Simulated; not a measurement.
The reference is Cu₃N (space group Pm-3m, No. 221).

```
CELL_PARAMETERS angstrom
      3.72085     0.00000     0.00000
      0.00000     3.72085     0.00000
      0.00000     0.00000     3.72085
ATOMIC_POSITIONS crystal
  Cu 0.50000 0.00000 0.00000
  Cu 0.00000 0.50000 0.00000
  Cu 0.00000 0.00000 0.50000
  N  0.00000 0.00000 0.00000
```

Cartesian axes are those of the cell as printed.

Method: LDA (PAW, no spin-orbit coupling).

Base values:

```
Property                         Value
-----------------------------  -------
Shortest interatomic distance  1.860 Å
```

The change: the cell is compressed by 1.80 % along z with no lateral relaxation, atoms relaxed at fixed cell.

Q: What does the calculation give for the energy relative to the base after the change?

A: The energy grows by 4.4 meV/atom.

The base cell is relaxed to zero pressure at this level; only the changed cell carries an imposed strain. No phonon test of stability was made. All final runs are without spin polarisation.
